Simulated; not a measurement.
## How far PBE and r2SCAN part for Ti, biaxial strain −0.94 %, plane normal [001], relaxed out of plane

Consider Ti (space group P6/mmm, No. 191; a = 4.581 Å, c = 2.832 Å; a cell from a computed database, its experimental status unchecked; relaxed with 0.1 eV smearing). Axes: x lies along a and z along c of the hexagonal cell.

(Cell as relaxed with PBE.)

Levels (PAW, earlier PAW set): PBE (420 eV, without spin-orbit coupling); r2SCAN (500 eV, no SOC).

Each level relaxes its own structure.

| base | PBE | r2SCAN |
|---|---|---|
| volume per atom | 17.16 Å³ | 17.03 Å³ |
| lattice parameter a | 4.581 Å | 4.568 Å |
| band gap | zero | zero |

One thing is altered: compressive biaxial strain of 0.94 % in the plane normal to [001], as in epitaxy on a mismatched substrate; the out-of-plane cell vector and the atoms relax.

| quantity | PBE | r2SCAN |
|---|---|---|
| pressure (mean of the normal stresses, compression positive) | 1.6 GPa | (withheld) |
| shortest interatomic distance | 2.620 Å | (withheld) |

Problem. What does r2SCAN give?

Solution. 
- pressure (mean of the normal stresses, compression positive), r2SCAN: 1.7 GPa
- shortest interatomic distance, r2SCAN: 2.613 Å

PBE's shortest interatomic distance lies 0.007 Å above r2SCAN's (0.3 %). Neither level is exact; r2SCAN is the comparison here, not a measurement.

Stability against distortions was not tested. The final runs are not spin-polarised. This is not the structure that Ti has at room temperature and ambient pressure.
